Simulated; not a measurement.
# Electron-phonon data for RhIn (Pm-3m)

Given:

```yaml
crystal:
  lattice:
    - [3.18922, 0.00000, 0.00000]
    - [0.00000, 3.18922, 0.00000]
    - [0.00000, 0.00000, 3.18922]
  atoms:
    - { symbol: In, position: [0.00000, 0.00000, 0.00000] }
    - { symbol: Rh, position: [0.50000, 0.50000, 0.50000] }
```

Level of theory: PBEsol, DFPT electron-phonon coupling, linearised Boltzmann equation (plane waves, PAW, scalar-relativistic). How the cell was made: relaxed with this functional, without spin-orbit coupling.

* **resistivity at 300 K**: 10.2 μΩ·cm
* **resistivity at 77 K**: 2.1 μΩ·cm
* **electron mean free path at 300 K (weighted by the current that each state carries)**: 24 nm
* **Drude plasma energy**: 5.0 eV
* **Hall coefficient at 300 K**: 39 ×10⁻¹¹ m³/C

A metal at this level (no band gap). Only scattering by harmonic phonons is included (no impurities, grain boundaries, electron-electron scattering or thermal expansion). Spin-orbit coupling is left out. Phonons are Fourier-interpolated between the q points, because interpolating them with the electrons' phonon self-energy left modes of imaginary frequency. The soft phonons are therefore uncertain, and their effect on the resistivity is untested. The run warned that the eigensolver left some states short of its tolerance. Halving the electron mesh (28x28x28) moves the resistivity by up to 13 % at 300 K, the mean free path by up to 10 %. Smearing 0.20 eV; phonons on a 4x4x4 q mesh, which this run doesn't test and which matters most at low temperature.

Formula and space group known from diffraction (Crystallography Open Database), not checked to be the room-temperature form: RhIn (Pm-3m).
